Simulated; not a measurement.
The size of the site moment on V in a series of structures.

Cell A: SrVHO2 (P4/mmm), 5 atoms in the cell; this is a structure built by hand that this text hasn't matched to a measured one; metallic (partly filled levels) with PBE; spin state with PBE: net moment 1.9 μB a cell, k-point mesh 10×8×8 on the run's own vectors.
```
SrVHO2
1.0
    0.00000     0.00000     3.70612
    3.94078     0.00000     0.00000
    0.00000     3.94078     0.00000
Sr V O H
1 1 2 1
Cartesian
  1.97039   1.97039   1.85306
  0.00000   0.00000   0.00000
  1.97039   0.00000   0.00000
  0.00000   1.97039   0.00000
  0.00000   0.00000   1.85306
```

Cell B: SrVHO2 (P4/mmm), 10 atoms in the cell; this is a structure built by hand that this text hasn't matched to a measured one; metallic (partly filled levels) with PBE; spin state with PBE: moments up on 1 and down on 1 atoms, net moment 0.0 μB a cell, k-point mesh 8×8×8 on the run's own vectors.
```yaml
crystal:
  lattice:
    - [2.77819, 2.77819, -3.68493]
    - [-2.77819, 2.77819, 3.68493]
    - [2.77819, -2.77819, 3.68493]
  atoms:
    - { symbol: Sr, position: [0.50000, 0.75000, 0.25000] }
    - { symbol: V, position: [0.00000, 0.00000, 0.00000] }
    - { symbol: O, position: [0.50000, 0.25000, 0.25000] }
    - { symbol: O, position: [0.00000, 0.25000, 0.75000] }
    - { symbol: H, position: [0.00000, 0.25000, 0.25000] }
    - { symbol: Sr, position: [0.50000, 0.25000, 0.75000] }
    - { symbol: V, position: [0.00000, 0.50000, 0.50000] }
    - { symbol: O, position: [0.50000, 0.75000, 0.75000] }
    - { symbol: O, position: [0.00000, 0.75000, 0.25000] }
    - { symbol: H, position: [0.00000, 0.75000, 0.75000] }
```
Directions of the spins with PBE, in the order of the atoms (0 for none): 0 + 0 0 0 0 - 0 0 0.

All numbers come from an electronic-structure code, plane waves with PAW, the program's default PAW set, cutoff 420 eV, 500 eV for r2SCAN. The structures are at rest with PBE; other levels are single points on them. Neutral cells; Fermi-Dirac smearing of at most 0.05 eV in the solids, energies taken to zero width. The lattices are those relaxed with PBE, so at other levels the solids can be strained, which adds to the spread. The structures are the rest points that the relaxations reached, not proven lowest. No Hubbard U is applied. No search over spin orders was made beyond those shown. A dispersion term ran beside these levels; it doesn't touch the electrons. Spin density integrated in a sphere around each atom; mean over the atoms, with the range where they differ.

Values (μB):

```tsv
system	PBE	r2SCAN
A	1.28	1.38
B	1.04	1.27
```

With PBE the value of A exceeds that of B by 0.24 μB. With r2SCAN the value of A exceeds that of B by 0.11 μB.
